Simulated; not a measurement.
**What biaxial strain +0.50 %, plane normal [111], relaxed out of plane does to TiPt3**

Base system: TiPt3 in the Cu3Au type structure (space group Pm-3m, No. 221; a = 3.9482 Å; relaxed with 0.1 eV smearing). Axes: x, y, z lie along the cube axes.

Modification: tensile biaxial strain of 0.50 % in the plane normal to [111], as in epitaxy on a mismatched substrate; the out-of-plane cell vector and the atoms relax.

Method: DFT with PBE, PAW potentials and a 420 eV plane-wave cutoff, spin-orbit coupling left out. Γ-centred 15×15×15 mesh, Fermi–Dirac width 0.1 eV.

| quantity | base | changed | shift |
|---|---|---|---|
| space group | Pm-3m (No. 221) | R-3m (No. 166) | – |
| shortest interatomic distance | 5.276 bohr | 5.272 bohr | -0.0034 bohr |
| energy relative to the base (free energy F) | 0 meV/atom | +1.1 meV/atom | +1.1 meV/atom |
| pressure (mean of the normal stresses, compression positive) | 0.0 GPa | -1.5 GPa | -1.5 GPa |
| band gap | zero | zero | – |
| out-of-plane strain | – | -0.35 % | – |
| mean in-plane stress (compression positive) | – | -2.2 GPa | – |

Final structure (turned so that z lies along the plane normal):

```yaml
crystal:
  lattice:
    - [5.61150, 0.00000, 0.00000]
    - [2.80575, 4.85970, 0.00000]
    - [2.80575, -1.61990, 2.27153]
  atoms:
    - { symbol: Ti, position: [0.00000, 0.00000, 0.00000] }
    - { symbol: Pt, position: [0.00000, 0.50000, 0.00000] }
    - { symbol: Pt, position: [0.50000, 0.00000, 0.00000] }
    - { symbol: Pt, position: [0.50000, 0.50000, 0.00000] }
```

Whether these cells are dynamically stable was not tested. The final runs are not spin-polarised.
